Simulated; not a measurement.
# BeTe: response to strain

Base system: BeTe in the zinc blende structure (space group F-43m, No. 216).

```xyz
2
Lattice="0.0000 2.8022 2.8022 2.8022 0.0000 2.8022 2.8022 2.8022 0.0000" Properties=species:S:1:pos:R:3 pbc="T T T"
Be     0.0000     0.0000     0.0000
Te     1.4011     1.4011     1.4011
```

Cartesian axes are those of the cell as printed.

Strains are applied to the cell and any free atomic positions relax; under biaxial strain the out-of-plane vector relaxes too.

Computed with PBEsol (PAW, no SOC).

Candidates:
(a) biaxial strain −2.50 %, plane normal [001], relaxed out of plane
(b) biaxial strain −1.50 %, plane normal [001], relaxed out of plane
(c) biaxial strain +1.50 %, plane normal [001], relaxed out of plane

Notes on the quantities. in-plane stress: mean in-plane stress (compression positive).

Task: Order them by in-plane stress, highest first.

Result: (a) biaxial strain −2.50 %, plane normal [001], relaxed out of plane (+3.0 GPa), (b) biaxial strain −1.50 %, plane normal [001], relaxed out of plane (+1.7 GPa), (c) biaxial strain +1.50 %, plane normal [001], relaxed out of plane (-1.5 GPa)

Stability against distortions was not tested.
